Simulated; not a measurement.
Reference: ZrH2 (I4/mmm), PBEsol, DFPT electron-phonon coupling, linearised Boltzmann equation (plane waves, PAW, scalar-relativistic); geometry: relaxed with this functional, without spin-orbit coupling.

Space group I4/mmm (No. 139); a = b = 3.523 Å, c = 4.312 Å, α = β = γ = 90.00°

```tsv
atom	site	symmetry	x	y	z
Zr	2a	4/mmm	0.0000	0.0000	0.0000
H	4d	-4m2	0.0000	0.5000	0.2500
```
(The calculation used a cell of 3 atoms; values per cell refer to that cell.)

The resistivity at 300 K is 12.4 μΩ·cm and the mean free path at 300 K is 17.0 nm. The electron-phonon coupling λ is 0.182 and the logarithmic mean phonon energy comes out as 22 meV.

Task: Replace Zr by Hf on the same sites and relax. What happens?

Result: HfH$_{2}$ (I4/mmm): volume per atom 8.9 to 8.5 Å³; resistivity at 300 K stays about the same (12.4 μΩ·cm to 11.3 μΩ·cm); mean free path at 300 K stays about the same (17.0 nm to 17.9 nm); electron-phonon coupling λ stays about the same (0.182 to 0.194); logarithmic mean phonon energy falls (22 meV to 17.3 meV).

Moves up to 13 % count as about the same. Metals; harmonic phonons alone scatter; means over directions. The mean free path is weighted by the current that each state carries. Halving the electron mesh moves these values by up to 9 %; q meshes are mostly untested. Spin-orbit coupling is left out.

Formula and space group known from diffraction (Crystallography Open Database), not checked to be the room-temperature form: HfH2 (I4/mmm), ZrH2 (I4/mmm). The missing spin-orbit coupling matters most for HfH2 (I4/mmm).
